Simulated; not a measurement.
Substrate model: cubic HfO2(111), 2x2 cell, 3 O-Hf-O trilayers, lowest trilayer fixed; cell 7.2 x 7.2 Å at 60°; about 8 Å thick over the host's atoms, 12 atoms held. Calculation: PBE-D3(BJ) (plane waves to 420 eV, PAW). k mesh 2 x 2 x 1. The slab states were run without spin polarisation. No spin-orbit coupling. Slab thickness, cell and mesh are as stated and are not converged limits. All energies are electronic energies at 0 K, without vibrations. Each state was relaxed from one prepared geometry.

One TMA a cell is brought to cubic HfO2(111). Relaxed result near the molecule:

| atom | x (Å) | y (Å) | z (Å) |
|---|---|---|---|
| O(0) | 8.977 | 1.067 | 8.366 |
| O(1) | 5.150 | 0.762 | 8.828 |
| O(2) | 3.319 | 4.120 | 8.627 |
| O(3) | 7.298 | 4.177 | 8.468 |
| Hf(4) | 7.135 | -0.079 | 7.673 |
| Hf(7) | 5.318 | 3.082 | 8.118 |
| O(10) | 5.245 | 4.966 | 7.183 |
| Al(a0) | 5.263 | 1.125 | 10.598 |
| C(a1) | 6.952 | 0.377 | 11.284 |
| H(a2) | 6.845 | -0.709 | 11.431 |
| H(a3) | 7.827 | 0.529 | 10.632 |
| H(a4) | 7.239 | 0.804 | 12.256 |
| C(a5) | 5.559 | 3.250 | 10.532 |
| H(a6) | 6.607 | 3.404 | 10.814 |
| H(a7) | 5.176 | 4.240 | 10.219 |
| H(a8) | 4.975 | 3.142 | 11.466 |
| C(a9) | 3.560 | 0.781 | 11.521 |
| H(a10) | 2.737 | 1.412 | 11.154 |
| H(a11) | 3.227 | -0.264 | 11.419 |
| H(a12) | 3.647 | 0.971 | 12.602 |

Q: What is the adsorption energy against the free TMA and the slab before, and how much of it is dispersion?

A: -2.22 eV (negative: bound); the D3 term gives -0.78 eV of it. Bonds to the surface: O(1)-Al(a0) 1.81 Å, Hf(7)-C(a5) 2.43 Å.

Here TMA is trimethylaluminium monomer, Al(CH3)3. The cubic phase is not the stable one at low temperature (that is monoclinic); the slab is cut from it, its cell and bottom layer are held, and the free layers may rumple.
